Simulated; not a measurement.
# How the band gap of BaS₃ (P-42₁m, No. 113) moves with the method

No measured gap is used here.

Put these levels in order of the band gap that they give for BaS₃ (P-42₁m, No. 113), smallest first: PBEsol+SOC, r²SCAN+SOC, r²SCAN0.

PBEsol+SOC (1.33 eV), r²SCAN+SOC (1.76 eV), r²SCAN0 (3.39 eV)

Computed values are for a static lattice. Levels without +SOC have no spin–orbit coupling; where heavier elements are present it shifts gaps, mostly down, and can invert bands.  Values are at the measured cell. Cutoffs and k meshes differ between the levels. The program's density-functional and Hartree–Fock values are scalar-relativistic unless marked +SOC, with PAW data made under PBE.
